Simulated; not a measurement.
**A computed series for W: response to strain**

Start from W in the bcc (W type) structure (space group Im-3m, No. 229; a = 3.169 Å; relaxed with 0.1 eV smearing).

Strains are applied to the cell and any free atomic positions relax.

Calculations: unnamed code, r2SCAN, PAW, cutoff 500 eV, no spin-orbit coupling.

Candidates:
(a) isotropic strain −2.00 %
(b) isotropic strain −3.00 %
(c) isotropic strain −0.50 %
(d) isotropic strain −1.50 %

Notes on the quantities. energy relative to the base: free energy F.

Q: Order them by energy relative to the base, lowest first.

A: (c) isotropic strain −0.50 % (+3.6 meV/atom), (d) isotropic strain −1.50 % (+34 meV/atom), (a) isotropic strain −2.00 % (+61 meV/atom), (b) isotropic strain −3.00 % (+141 meV/atom)

Whether these cells are dynamically stable was not tested. The final runs are not spin-polarised.
